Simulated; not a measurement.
InP, alloy series

Start from InP in the zinc blende structure (space group F-43m, No. 216; a = 5.960 Å).

The other end (x = 1) is AlP in the zinc blende structure (space group F-43m, No. 216): 20.89 Å³/atom, gap 1.63 eV.

Al replaces a fraction x of In; each row is one arrangement (x, atoms in the cell, starting space group or random), fully relaxed.

The values are results of PBE (plane waves to 420 eV, PAW, without spin-orbit coupling), not measurements.

Candidates:
(a) x(Al) = 0.5, 8 atoms, I-42d
(b) x(Al) = 0.25, 8 atoms, I-42m
(c) x(Al) = 0.75, 8 atoms, P-4m2
(d) x(Al) = 0.75, 8 atoms, Amm2

Before the change:

| Quantity | Result |
|---|---|
| Band gap | 0.44 eV |

**Question.** Order them by band gap, lowest first.

**Answer.** (b) x(Al) = 0.25, 8 atoms, I-42m (1.04 eV), (d) x(Al) = 0.75, 8 atoms, Amm2 (1.43 eV), (c) x(Al) = 0.75, 8 atoms, P-4m2 (1.61 eV), (a) x(Al) = 0.5, 8 atoms, I-42d (1.67 eV)

These are small ordered cells, not random alloys; other orderings at the same x differ. Whether these cells are dynamically stable was not tested.

The program is a first-principles code.
